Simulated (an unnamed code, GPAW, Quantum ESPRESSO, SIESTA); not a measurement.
**One structure in several programs: GaGeTe₂ (P1, 8 atoms in the cell)**

Self-consistent single point, at a second geometry (atoms moved at random). First geometry:

```xyz
8
Lattice="4.2218 0.0000 0.0000 -2.1109 3.6561 0.0000 0.0000 0.0000 17.2681" Properties=species:S:1:pos:R:3 pbc="T T T"
Ga     0.0000     2.4374     5.6467
Ga     2.1109     1.2187    11.6214
Ge     2.1109     1.2187    14.2520
Ge     0.0000     2.4374     3.0160
Te     0.0000     2.4374    15.5644
Te     2.1109     1.2187     1.7037
Te     2.1109     1.2187     6.9067
Te     0.0000     2.4374    10.3614
```

Second geometry:
```
GaGeTe2
1.0
    4.22175     0.00000     0.00000
   -2.11088     3.65614     0.00000
    0.00000     0.00000    17.26808
Ga Ge Te
2 2 4
Cartesian
 -0.05510   2.43397   5.65761
  2.16041   1.17402  11.65338
  2.13636   1.22461  14.27195
 -0.03546   2.47218   3.05510
  0.02066   2.42763  15.50945
  2.06305   1.22809   1.69111
  2.14477   1.27463   6.90001
  0.00882   2.38943  10.33370
```

Shared settings, as the unnamed code writes them: kpoints.mp_grid.grid = 5 5 1; scf.occupations.method = gaussian; scf.occupations.width = 0.01 Ry. Potentials and cutoffs stand in the table.

```csv
code,model,ΔF from the first geometry (meV/atom),pressure (GPa),largest force (eV/Å),cutoff
SIESTA,"GGA PBEsol, numerical atomic orbitals DZP, PseudoDojo PBEsol standard norm-conserving potentials (rewritten from UPF to PSML)",7.6,-0.90,0.614,grid 350 Ry
Quantum ESPRESSO,"PBEsol, PseudoDojo standard norm-conserving (PBESOL) pseudopotentials",6.7,-2.13,0.512,85 Ry
unnamed code,"PBEsol, PAW files made with PBE",6.7,-2.16,0.510,30.9 Ry
GPAW,"PBEsol, GPAW PAW datasets PBEsol (made by gpaw-setup)",6.8,-2.22,0.529,600 eV
```

Size of the force on each atom (eV/Å): Sizes of forces hide their directions.

```
code                Ga1    Ga2    Ge3    Ge4    Te5    Te6    Te7    Te8
----------------  -----  -----  -----  -----  -----  -----  -----  -----
SIESTA            0.554  0.197  0.508  0.131  0.525  0.167  0.614  0.220
Quantum ESPRESSO  0.512  0.361  0.140  0.456  0.067  0.396  0.506  0.497
unnamed           0.510  0.359  0.146  0.451  0.066  0.393  0.504  0.497
GPAW              0.529  0.383  0.099  0.514  0.083  0.425  0.521  0.505
```

No clean gap comes from SIESTA, Quantum ESPRESSO, the unnamed code and GPAW: levels at the Fermi energy touch, overlap or are partly filled at this smearing.

On the unnamed code's run: spin-orbit coupling is off.

The spread over the programs that give each value: ΔF from the first geometry within 0.9 meV/atom; pressure within 1.32 GPa; largest force within 0.104 eV/Å.

SIESTA uses a small atom-centred basis, whose incompleteness enters pressures and forces differently from a plane-wave cutoff. Its real-space grid (350 Ry) can also add spurious forces that change as atoms move against the grid, above all with hard potentials that keep the 3d electrons of Ga and Ge. Neither basis nor grid was converged here, so SIESTA's forces are not reliable, and these rows don't tell the two causes apart. The unnamed code's pressure is given at a fixed set of plane waves, as the other plane-wave codes print theirs. In the pressure, SIESTA (by 1.26) lies more than 1 GPa from the median of the plane-wave programs. In the force vectors, SIESTA (by 0.541) lies more than 0.08 eV/Å from the median of the plane-wave programs.

The shared mesh is coarse (it stands for a supercell whose shortest vector is 17 Å), so the values are not converged in it.

The starting cell comes from a database of computed structures (which also holds hypothetical and non-ambient phases and stackings), without a prior relaxation at this level. For this run, on top of that: atoms moved at random.

Left out of this page: ABINIT (with a known weakness of the program); CP2K (unsound by tests on forces, stress, charge or solver warnings); Elk (not drawn, or without a comparable value).

Keys are those of the unnamed code.
